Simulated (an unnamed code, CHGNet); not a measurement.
VSi2 (P6₂22, No. 180): properties by level of theory

| level (code) | lattice constant a (Å) | c axis length (Å) |
|---|---|---|
| CHGNet-r²SCAN | 4.457 | 6.493 |
| LDA (unnamed code) | 4.491 | 6.277 |
| PBEsol (unnamed code) | 4.523 | 6.322 |
| PBE-D3(BJ) (unnamed code) | 4.497 | 6.294 |
| r²SCAN (unnamed code) | 4.532 | 6.328 |
| r²SCAN+rVV10 (unnamed code) | 4.525 | 6.321 |

The unnamed code's density-functional and Hartree–Fock values are scalar-relativistic unless marked +SOC, with PAW data made under PBE.

The crystal itself was run without spin with LDA, PBEsol, PBE-D3(BJ), r²SCAN, r²SCAN+rVV10; a magnetic state was not tried in these runs.

The unnamed code is a first-principles code.
